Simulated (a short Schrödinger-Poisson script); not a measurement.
# Symmetric double-gate stack, ZrO2 on p-type Si(111)

System: symmetric double-gate stack, ZrO2 on p-type Si(111), at 300 K.

| layer | material | thickness (nm) | Na (cm⁻³) |
|---|---|---|---|
| 1 | ZrO2 | 6.9 | - |
| 2 | Si | 8 | 3e17 |
| 3 | ZrO2 | 6.9 | - |

Constants are typed, rounded textbook-type inputs, not results; the design itself was drawn at random and stands for no fabricated device. ZrO2: permittivity 25, conduction-band edge (eV) 1.45, gap (eV) 5.7, electron mass (mₑ) 0.3. Si: permittivity 11.7, conduction-band edge (eV) 0, gap (eV) 1.124, Nv at 300 K (cm⁻³) 3.1e19.

Channel valleys (confinement mass, in-plane density-of-states mass, number): Δ6 0.258, 0.358, 6. At the gates, both at one voltage, the conduction-band edge of layer 1 lies 2 eV − eVg above the Fermi level of the channel. Gaps are held at their typed values at every temperature. Mesh 0.03 nm at interfaces.

From a short Schrödinger-Poisson script (our own, NumPy): 1D Poisson equation in equilibrium, electrons quantum, Hartree (BenDaniel-Duke, 12 states a valley, the channel's in-plane mass for all, wave functions ending at the dielectric), parabolic valleys, classical holes, full ionisation, no traps, pinning or gate leakage.

```
Vg (V)  electrons (cm⁻²)  C (μF/cm²)  Δ6 E0 (meV)  Δ6 E1 (meV)
------  ----------------  ----------  -----------  -----------
0.25              6.59e7     < 0.003        332.0        399.7
0.35              3.14e9      0.0197        232.1        299.9
0.45             1.23e11       0.642        137.3        204.5
0.55             1.13e12        2.46         79.8        143.5
0.65             2.93e12        3.20         54.8        112.5
0.75             5.04e12        3.54         40.6         92.2
0.85             7.32e12        3.77         30.8         76.8
0.95             9.73e12        3.94         23.5         64.5
1.05             1.22e13        4.07         17.6         54.3
1.15             1.48e13        4.19         12.6         45.6
1.25             1.75e13        4.28          8.4         38.1
```

Subbands count from the Fermi level. The capacitance is that of both gates.
